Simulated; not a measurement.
**hcp Ti (0 0 1) on LiTaO3 (0 0 1) (film strained to the substrate, started from cuts of the bulks and a machine-learned relaxation; slabs Li6Ta6O18 and Ti12, both on their formulas)**

A periodic stack without vacuum, hcp Ti (0 0 1) on LiTaO3 (0 0 1) (film strained to the substrate, started from cuts of the bulks and a machine-learned relaxation; slabs Li6Ta6O18 and Ti12, both on their formulas): substrate slab Li6Ta6O18, film Ti12, surface cells [[0, -1], [1, 0]] and [[-2, -1], [-1, -2]], film strained by +2.0 and +2.0 %, outermost planes Li/Ta and Ti/Ti as cut, which need not be the usual terminations.

The start was prepared with a machine-learned potential, and the result is one local minimum, with the in-plane cell held and forces under 0.04 eV/Å; the film can end far from its bulk form.

All values below come from PBE (plane waves to 420 eV, PAW). Spin–orbit coupling is left out; the runs are not spin-polarised; PBE gaps are too small against experiment. Its k-point mesh 6×6×1, Fermi–Dirac width 0.05 eV.

The interface area is 23.3 Å² and the period is 22.43 Å. The heights between the nearest atoms of the two slabs at the two interfaces comes out as 1.58 and 1.19 Å and the O–Ti contacts across the interfaces within 1.22 times the sum of covalent radii is 12, mean 2.19 Å. The Ta–Ti contacts across the interfaces within 1.22 times the sum of covalent radii is 11, mean 3.24 Å and the Li–Ti contacts across the interfaces within 1.22 times the sum of covalent radii comes out as 4, mean 2.90 Å.

```
CELL_PARAMETERS angstrom
      5.18894     0.00083     0.16107
      2.59518     4.49604     0.03327
     -0.78775     1.61459    22.39620
ATOMIC_POSITIONS crystal
  Li 0.83207 0.58293 0.07580
  Li 0.16896 0.91131 0.12512
  Ta 0.23267 0.78812 0.58759
  Ta 0.49574 0.25496 0.08053
  O  0.48538 0.93322 0.03369
  O  0.83275 0.26590 0.03390
  O  0.14835 0.60333 0.03259
  O  0.79101 0.90359 0.14034
  O  0.17066 0.28792 0.14036
  O  0.55457 0.52315 0.13988
  Li 0.51579 0.21753 0.21420
  Li 0.87082 0.51462 0.32697
  Ta 0.84706 0.55677 0.19135
  Ta 0.19628 0.86114 0.29240
  O  0.14249 0.58082 0.24679
  O  0.52608 0.82817 0.24655
  O  0.89371 0.21143 0.24677
  O  0.49096 0.51399 0.35101
  O  0.88656 0.87582 0.35248
  O  0.24700 0.12632 0.35085
  Li 0.21005 0.82172 0.42511
  Li 0.56340 0.14499 0.52503
  Ta 0.54976 0.16136 0.39538
  Ta 0.89060 0.47633 0.49973
  O  0.83774 0.18498 0.45564
  O  0.24276 0.40662 0.45765
  O  0.59033 0.80357 0.45289
  O  0.22370 0.17098 0.57717
  O  0.63069 0.45052 0.56970
  O  0.91816 0.77529 0.54679
  Ti 0.44263 0.15652 0.66310
  Ti 0.07411 0.74444 0.69646
  Ti 0.84291 0.37218 0.65825
  Ti 0.11020 0.32149 0.78065
  Ti 0.70090 0.14023 0.77079
  Ti 0.51592 0.73786 0.75975
  Ti 0.50783 0.95236 0.87570
  Ti 0.12484 0.73211 0.86107
  Ti 0.74221 0.33793 0.87671
  Ti 0.14309 0.28254 0.97289
  Ti 0.82875 0.94601 0.97891
  Ti 0.47457 0.62724 0.97957
```
